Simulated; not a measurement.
## BeS, point defects

Base system: a 54-atom supercell of BeS in the zinc blende structure (space group F-43m, No. 216; a = 4.838 Å) at its relaxed geometry.

One neutral defect a cell, atoms relaxed at fixed cell.

The values are results of PBEsol, scalar-relativistic without spin-orbit coupling, not measurements.

```json
[
 {"change": "perfect supercell", "pressure": "0.0 GPa", "gap of the supercell": "2.91 eV", "total moment of the cell": "–", "largest displacement of a host atom from its site in the perfect cell": "–"},
 {"change": "S interstitial (started 2.01 Å from the nearest host atom), symmetric start", "pressure": "2.8 GPa", "gap of the supercell": "zero", "total moment of the cell": "0.2 μB", "largest displacement of a host atom from its site in the perfect cell": "0.38 Å"},
 {"change": "Be interstitial (started 2.01 Å from the nearest host atom)", "pressure": "___", "gap of the supercell": "___", "total moment of the cell": "0.0 μB", "largest displacement of a host atom from its site in the perfect cell": "___"},
 {"change": "Li interstitial (started 2.09 Å from the nearest host atom), symmetric start", "pressure": "0.6 GPa", "gap of the supercell": "zero", "total moment of the cell": "0.0 μB", "largest displacement of a host atom from its site in the perfect cell": "0.13 Å"}
]
```

### Question
What belongs in the blanks?

### Answer

- Be interstitial (started 2.01 Å from the nearest host atom), pressure: 1.4 GPa
- Be interstitial (started 2.01 Å from the nearest host atom), gap of the supercell: 1.00 eV
- Be interstitial (started 2.01 Å from the nearest host atom), largest displacement of a host atom from its site in the perfect cell: 0.96 Å

BeS itself is non-magnetic. The moments of the S and Li interstitials (0.2 and 0.0 μB) belong to partly filled bands of a small periodic cell: an isolated neutral defect has a whole number of unpaired electrons, and with Li the electron count is odd, so at least one stays unpaired. A case with no gap was solved on a k-mesh chosen for an insulator, which is coarse for it. Defects with a symmetric start kept the site's symmetry and may sit on a saddle; the others started slightly shaken. The defect cells are neutral and carry no finite-size correction. The large cells' gaps come from a few k-points of a folded zone and are upper bounds. Starting moments died away, wholly or in part, for S interstitial (started 2.01 Å from the nearest host atom), Be interstitial (started 2.01 Å from the nearest host atom) and Li interstitial (started 2.09 Å from the nearest host atom); another magnetic solution may exist.
